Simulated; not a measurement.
Start from Te (space group P3_121, No. 152; made of chains).

```
CELL_PARAMETERS angstrom
      4.52090     0.00000     0.00000
     -2.26045     3.91521     0.00000
      0.00000     0.00000     5.95427
ATOMIC_POSITIONS crystal
  Te 0.26811 0.00000 0.33333
  Te 0.00000 0.26811 0.66667
  Te 0.73189 0.73189 0.00000
```

Cartesian axes are those of the cell as printed.

All numbers come from PBE, PAW, 420 eV (spin-orbit coupling left out).

For the base:

- Shortest interatomic distance = 2.889 Å
- Pressure = 0.00 GPa

Perturbation: strain tensor (xx, yy, zz, yz, xz, xy) = (−0.79, −0.47, +1.63, −2.14, −0.08, −0.08) %, atoms relaxed at fixed cell.

### Question
What happens to the energy relative to the base?

### Answer
The energy increases by 6.6 meV/atom.

### Question
Estimate the effect on the shortest interatomic distance.

### Answer
The shortest interatomic distance shrinks by 0.004 Å, from 2.889 Å to 2.885 Å.

### Question
What happens to the largest internal atomic displacement?

### Answer
The largest internal atomic displacement is 0.043 Å.

### Question
How does this affect the pressure?

### Answer
The pressure (mean of the normal stresses, compression positive) goes from zero to -0.18 GPa.

Whether these cells are dynamically stable was not tested. No dispersion term is included, though the crystal is made of layers, chains or molecules, so its spacings can come out too wide.
